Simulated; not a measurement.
Band offset of AlP/GaAs (110) on AlP by the potential line-up, from a (110) superlattice of 7 layers of AlP and 7 of GaAs (both in the zinc blende type), in-plane lattice that of AlP; the cell holds Al7P7Ga7As7. Offsets are the edge of GaAs less that of AlP.

Values marked by level come from PBE (plane waves to 420 eV, PAW); HSE06 (plane waves to 420 eV, PAW). Geometries and values that name no level are of the first. No spin–orbit coupling; PBE gaps are too small against experiment. Its k-point mesh 8×6×1, Fermi–Dirac width 0.01 eV. HSE06 ran on meshes of its own (5×4×5); its edges and gaps are taken over the mesh and over extra points off it, mostly where PBE has its edges.

```tsv
quantity (eV)	AlP	GaAs
valence edge over the bulk's mean potential (HSE06)	2.187	1.825
conduction edge over the same (HSE06)	4.504	2.983
```

In the superlattice the mean electrostatic potential energy in GaAs lies +1.586 eV against that in AlP (PBE).

Task: Work out the offsets.

Result: Valence: 1.825 − (2.187) + (+1.586) = +1.22 eV. Conduction: 2.983 − (4.504) + (+1.586) = +0.06 eV.
